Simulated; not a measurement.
Abridged output:

```
Relaxation: its limit of steps is 50 (relax.max_steps)
Pseudopotential: Co, paw, valence charge 17
Pseudopotential: Si, paw, valence charge 4
Crystal: 3 atoms, lattice volume = 38.089 Å³
Basis set: ecut = 420 eV, 737 PW (Γ), exchange–correlation on 54×54×54 points (8 copies of the dense FFT grid, shifted against one another)
Bands: 17, of which v1, the nominal top of the filled ones, is band 13 counted from 1 (12 counted from 0)
Symmetry: 12 space group operations
k-points: 670 of 6859
Functional: x = pbe(κ = 0.804, μ = 0.2195149727645171), c = pbe(β = 0.06672455060314922)
SCF iter   1: F=—  HF=-6400.477834 eV  |F-HF|=—  |Δ(HF+E_count)|=         —  Δρ=1.49e-1  dr2=9.05e0  ethr=3.10e-3  ⟨swp⟩=5.4  Hψ=58794  notcnv=0
SCF iter   2: F=—  HF=-6399.659796 eV  |F-HF|=—  |Δ(HF+E_count)|=   8.18e-1  Δρ=5.94e-2  dr2=2.07e0  ethr=3.10e-3  ⟨swp⟩=2.2  Hψ=22639  notcnv=0  defer=4
SCF 1 converged in 9 iterations: F = -6399.189224 eV  dr2 = 4.66e-9
relax step   1: F+E_penalty+E_count = -6399.18922400 eV  Δ(F+E_penalty+E_count) = +0.000e0 eV  max|allowed force component| = 1.185e-1 eV/Å  Δτ_max = 0.0000 Å  P = +2.100 GPa  Ω = 38.089 Å³  fix = [a, b, gamma]  reactions: a +3.240, b +3.240 GPa  (9 SCF iters, dr2 threshold 1.00e-7 eV, accepted)
[... steps on the carried basis left out ...]
relax step   4: F+E_penalty+E_count = -6399.19067379 eV  Δ(F+E_penalty+E_count) = +1.345e-6 eV  max|allowed force component| = 1.289e-4 eV/Å  Δτ_max = 0.0001 Å  P = +1.616 GPa  Ω = 38.185 Å³  energy of the carried Pulay correction = -3.222e-5 eV  fix = [a, b, gamma]  reactions: a +2.428, b +2.428 GPa  (6 SCF iters, dr2 threshold 1.04e-8 eV, accepted)
Crystal: 3 atoms, lattice volume = 38.185 Å³
SCF iter   1: F=—  HF=-6399.190732 eV  |F-HF|=—  |Δ(HF+E_count)|=         —  Δρ=2.79e-5  dr2=8.12e-9  ethr=8.45e-7  ⟨swp⟩=3.1  Hψ=87957  notcnv=0
SCF iter   2: F=—  HF=-6399.190705 eV  |F-HF|=—  |Δ(HF+E_count)|=   2.65e-5  Δρ=1.42e-5  dr2=2.25e-9  ethr=3.25e-11  ⟨swp⟩=2.9  Hψ=24006  notcnv=0
SCF 5 converged in 10 iterations: F = -6399.190706 eV  dr2 = 1.60e-17
SCF converged after 10 iterations
Free energy (F): -6399.190706 eV
Internal energy: -6399.155777 eV  (E = F + TS)
E sigma→0 (E₀):  -6399.173241 eV
Entropy (-TS):   -0.034929 eV (-11.643 meV/atom)
Fermi energy:    12.973938 eV
--- Forces (eV/Å), atoms counted from 1 ---
  atom   1  Co    -0.00000000     0.00000000     0.00000000
  atom   2  Si     0.00000000     0.00000000    -0.00013039
  atom   3  Si    -0.00000000    -0.00000000     0.00013039
--- Stress (GPa, compression-positive) ---
        2.427745       0.000000      -0.000000
        0.000000       2.427745       0.000000
        0.000000       0.000000      -0.007580
  P = ⅓ Tr σ = 1.6160 GPa (16.160 kbar)
--- Relaxed structure (4 steps of the walk, 4 accepted, 1 SCFs on fresh bases) ---
  cell:  # Å, volume = 38.1847 Å³
    - [3.762478733759869, 6.035678231918991e-41, 3.2379409975673023e-52]
    - [1.8812393668799345, 3.2584021646347545, 1.7479611463786413e-11]
    - [1.8812393668799345, -1.0861340548949598, 3.1146629074149876]
  atoms:
    - { symbol: Co, position: [4.893307585377732e-31, -9.784908910940763e-31, 5.505098574147257e-42] }
    - { symbol: Si, position: [0.502787459324085, 0.2486062703379575, 0.7458188110138726] }
    - { symbol: Si, position: [0.49721254067591525, 0.7513937296620425, 0.25418118898612757] }
```

**Question.** What was computed, and what are the main results?

**Answer.** CoSi2, 3 atoms in the cell, with Kohn–Sham DFT with the PBE functional, run with PAW and 420 eV plane waves, no spin-orbit coupling, earlier PAW set. The last SCF converged to F = -6399.190706 eV, or -2133.0636 eV per atom, at a pressure of 1.62 GPa. The total energy compares only with runs of the same code, potentials and settings.

The cells carry an imposed strain or load. Whether these cells are dynamically stable was not tested. All final runs are without spin polarisation. The cell was made from CoSi₂ (space group Fm-3m, No. 225; non-magnetic) by this change: biaxial strain −0.75 %, plane normal [111], relaxed out of plane.

Keys are those of the program.
